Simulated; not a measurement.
Output of an unnamed-code run (abridged):

```
WARN basis.ecutwfc = 420 eV, the default
WARN dft: RAYON_NUM_THREADS=1 ignored (pool sized by the plan → 1); use --threads N
basis.fft_grid_basis auto: the FFT boxes are laid along the combinations [[1, 0, -1], [0, 1, -1], [0, 0, 1]] of the cell's own vectors, 3.593, 3.593 and 12.495 …
Pseudopotentials: kind: paw
Pseudopotential: Al, paw, valence charge 3
Pseudopotential: Fe, paw, valence charge 16
Pseudopotential: S, paw, valence charge 6
Crystal: 7 atoms, lattice volume = 137.715 Å³
Basis set: ecut = 420 eV, 2639 PW (Γ), FFT grids on a1−a3, a2−a3, a3, exchange–correlation on 50×50×180 points (8 copies of the dense FFT grid, shifted against one another)
Bands: 32, of which v1, the nominal top of the filled ones, is band 23 counted from 1 (22 counted from 0)
Symmetry: 6 space group operations
Space group: R3m (ITA 160), of the structure as read, at distance tolerance 5.2e-5 Å
Magnetic group: BNS 160.65 (UNI 1295), of the structure as read, at distance tolerance 5.2e-5 Å
k-points: 44 of 343 (time reversal used)
PAW frozen core: Al, regenerated for the run's functional, and the local potential with it
PAW frozen core: Fe, regenerated for the run's functional, and the local potential with it
PAW frozen core: S, regenerated for the run's functional, and the local potential with it
Initial density: superposition of atomic densities (chi_scale 0.1, normalization cell, long waves kept (reshape's long-wave potential 0.30 eV rms))
Starting moments: Σ|m| = 4 μB on 1 of 7 sites
Initial wavefunctions: pseudopotential atomic-orbital guess
Eigensolver: davidson
Functional: x = pbesol(κ = 0.804, μ = 0.12345679012345678), c = pbesol(β = 0.046)
SCF iter   1: F=—  HF=-9042.863839 eV  |F-HF|=—  |Δ(HF+E_count)|=         —  Δρ=3.41e-2 (↑1.89e-2 ↓3.41e-2)  dr2=4.84e0  dr2_m=2.27e-1  M=3.671 μB ∫|m|=3.680 μB  β_m=0.30  ethr=3.10e-3  ⟨swp⟩=8.2  Hψ=14986  notcnv=0
Mixer restart at iter 1: flushing history
all-band conjugate gradients solve this SCF's bands
preconditioner: auto → Kerker (q_TF=auto, 2.273 Å⁻¹)
spin=Collinear: Kerker preconditioning applied to the charge; magnetization (m = ρ↑ − ρ↓) channel mixes plain (no charge-response kernel on spin).
SCF iter   2: F=—  HF=-9043.098286 eV  |F-HF|=—  |Δ(HF+E_count)|=   2.34e-1  Δρ=2.16e-2 (↑1.47e-2 ↓2.16e-2)  dr2=2.58e0  dr2_m=1.61e-1  M=3.650 μB ∫|m|=3.665 μB  β_m=0.51  ethr=3.10e-3  ⟨swp⟩=2.5  Hψ=4955  notcnv=0  defer=264
   [... lines left out ...]
SCF iter  14: F=—  HF=-9042.863880 eV  |F-HF|=—  |Δ(HF+E_count)|=   2.30e-5  Δρ=9.29e-6 (↑9.29e-6 ↓8.42e-6)  dr2=1.34e-6  dr2_m=1.04e-8  M=3.098 μB ∫|m|=3.128 μB  β_m=0.99  ethr=2.10e-7  ⟨swp⟩=2.0  Hψ=3488  notcnv=0  defer=260
SCF iter  15: F=—  HF=-9042.863881 eV  |F-HF|=—  |Δ(HF+E_count)|=   8.17e-7  Δρ=8.28e-6 (↑6.30e-6 ↓8.28e-6)  dr2=4.34e-7  dr2_m=2.75e-9  M=3.098 μB ∫|m|=3.127 μB  β_m=1.00  ethr=2.91e-9  ⟨swp⟩=2.6  Hψ=4609  notcnv=0  defer=260
SCF iter  16: F=—  HF=-9042.863881 eV  |F-HF|=—  |Δ(HF+E_count)|=   1.05e-7  Δρ=2.87e-6 (↑1.41e-6 ↓2.87e-6)  dr2=4.85e-8  dr2_m=1.43e-9  M=3.098 μB ∫|m|=3.127 μB  β_m=1.00  ethr=9.44e-10  ⟨swp⟩=2.0  Hψ=3959  notcnv=0  defer=260
SCF iter  17: F=-9042.863881 eV  HF=-9042.863881 eV  |F-HF|=3.51e-9  |Δ(HF+E_count)|=   1.87e-8  Δρ=1.70e-6 (↑5.64e-7 ↓1.70e-6)  dr2=8.50e-9  dr2_m=7.81e-10  M=3.098 μB ∫|m|=3.127 μB  ethr=1.05e-10  ⟨swp⟩=12.1  Hψ=15377  notcnv=0
SCF 1 converged in 17 iterations: F = -9042.863881 eV  dr2 = 8.50e-9
SCF converged after 17 iterations
Magnetization: 3.0976 μB (24.5488 up, 21.4512 down)
Absolute magnetization: 3.1269 μB (∫|ρ↑−ρ↓|, with the PAW one-centre terms)
Spin contamination: 0.0722 ħ² per cell (⟨S²⟩ above its minimum at these occupations)
Per-site moments (μB) at R_I (Å): [(0.0034369545252804666, 0.9834252653477296), (0.006863563758269495, 0.922176350171999), (2.577798342386023, 0.9240276950807225), (0.030561293494846452, 0.9816878299127643), (0.004622864170342224, [...]
Free energy (F): -9042.863881 eV
Harris-Foulkes:  -9042.863881 eV  (|F-HF|=3.51e-9)
Internal energy: -9042.838314 eV  (E = F + TS)
E sigma→0 (E₀):  -9042.851098 eV
Entropy (-TS):   -0.025567 eV (-3.652 meV/atom)
Fermi energy:    7.323280 eV
--- Per-component energies (eV) ---
  E_band       = -395.379061
  E_kinetic    = 797.146863
  E_local      = -5712.390418  (includes V_loc(G=0)·N_el)
  E_nonlocal   = 452.266083
  E_hartree    = 2484.115457
  E_xc         = -535.457385
  E_vxc        = -529.135001  (∫ρ·V_xc dr)
  E_paw        = -4634.404581  (= ΣΔE_a)
  E_vpaw       = -371.502435  (= ΣTr[D̂ρ^β])
  E_aug_tail   = -0.000973  (compensation charges beyond the density's cutoff)
  E_ewald      = -1894.578637
  E_core_change = 0.465278  (= ΣΔE_core)
  E_smearing   = -0.025567  (= −TS)
  E_closure    = 0.000000  (closes the sum)
  Σ components = -9042.863881   (vs F -9042.863881, Δ=0.00e0)
--- Forces (eV/Å), atoms counted from 1 ---
  atom   1  Al     0.00000000    -0.00000000    -0.11221429
  atom   2  Al     0.00000000     0.00000000     0.04951277
  atom   3  Fe    -0.00000000     0.00000000     0.11712065
  atom   4  S      0.00000000     0.00000000     0.20837603
  atom   5  S      0.00000000     0.00000000     0.01879457
  atom   6  S      0.00000000    -0.00000000    -0.34971788
  atom   7  S      0.00000000     0.00000000     0.06813113
  max |Σ_I F_I| component: 2.97e-6 eV/Å
--- Stress (GPa, compression-positive) ---
       -3.168969       0.000000       0.000000
        0.000000      -3.168969       0.000000
        0.000000       0.000000      -2.383035
  P = ⅓ Tr σ = -2.9070 GPa (-29.070 kbar)
  The stress holds the Pulay correction. Without it, at fixed plane waves, as pw.x and ABINIT print it: P = -2.9413 GPa
--- Band table (eV; the first three rows and the last of 88) ---
  k-point 0 ↑: bands = ["-81.0753", "-47.3223", "-47.2440", "-47.2440", "-8.7181", "-8.2532", "-6.8878", "-6.1764", "-0.6820", "1.6417", "2.6099", "2.9061", "2.9061", "3.3171", "3.3171", "3.5115", "4.1614", "4.1614", "4.5545", "4.5545", "5.1091", [...]
  k-point 1 ↑: bands = ["-81.0753", "-47.3222", "-47.2451", "-47.2443", "-8.5270", "-8.0700", "-6.7721", "-6.0454", "-0.5501", "1.6081", "2.2035", "2.5902", "2.7872", "2.9708", "3.0704", "3.2711", "3.5292", "3.7942", "3.9521", "4.5380", "4.9083", [...]
  k-point 2 ↑: bands = ["-81.0752", "-47.3219", "-47.2476", "-47.2449", "-8.0199", "-7.5873", "-6.5202", "-5.7256", "-0.4943", "0.6191", "0.9741", "1.8544", "2.2856", "2.5926", "2.9687", "3.1057", "3.2602", "3.3417", "3.5986", "4.4318", "4.8400", [...]
  k-point 43 ↓: bands = ["-78.0831", "-44.3847", "-44.3837", "-44.2582", "-8.5054", "-8.0490", "-6.7171", "-5.8705", "-0.4719", "1.6016", "2.2691", "2.9816", "3.0753", "3.4866", "3.7576", "3.8591", "3.8859", "4.0543", "4.3172", "4.7710", "7.1540", [...]
```

The structure:

```xyz
7
Lattice="1.7963 1.0371 12.3213 -1.7963 1.0371 12.3213 0.0000 -2.0741 12.3213" Properties=species:S:1:pos:R:3 pbc="T T T"
Al     0.0000     0.0000    11.0219
Al     0.0000     0.0000    19.6967
Fe     0.0000     0.0000     2.2559
S      0.0000     0.0000    36.8400
S      0.0000     0.0000     6.4121
S      0.0000     0.0000    15.4233
S      0.0000     0.0000    21.9323
```
Moments meant for the start (each program seeds them in its own way; μB, in the order of the atoms Al Al Fe S S S S): 0.0 0.0 4.0 0.0 0.0 0.0 0.0.

Reconstruct the input of this run.

Other spellings and defaults could give the same log, and not every line can be read from it. The input that was run (DFT, PBEsol, plane waves, PAW files made with PBE):

Unnamed-code input:
```yaml
# Al2FeS4
crystal:
  lattice:
    - [1.796252, 1.037067, 12.321313]
    - [-1.796252, 1.037067, 12.321313]
    - [0.000000, -2.074133, 12.321313]
  atoms:
    - { symbol: Al, position: [0.298180, 0.298180, 0.298180] }
    - { symbol: Al, position: [0.532863, 0.532863, 0.532863] }
    - { symbol: Fe, position: [0.061030, 0.061030, 0.061030], spin: 4.0 }
    - { symbol: S, position: [0.996647, 0.996647, 0.996647] }
    - { symbol: S, position: [0.173470, 0.173470, 0.173470] }
    - { symbol: S, position: [0.417253, 0.417253, 0.417253] }
    - { symbol: S, position: [0.593343, 0.593343, 0.593343] }
kpoints:
  mp_grid: { grid: [7, 7, 7] }
hamiltonian:
  xc: pbesol
  pseudopotentials: { paw: { folder: ./paw }, kind: paw }
magnetization:
  spin_polarized: true
scf:
  occupations: { method: gaussian, width: 0.1 eV }
output:
  forces: true
  eigenvalues: true
  stress: true
```

The starting cell comes from a database of computed structures (which also holds hypothetical and non-ambient phases and stackings), without a prior relaxation at this level. Its lattice was rescaled by a random factor within 2.5 % of one. With one magnetic atom in the cell only a parallel order is possible. The unnamed code's pressure includes its estimate of the finite-basis (Pulay) stress.

The unnamed code is a first-principles code.
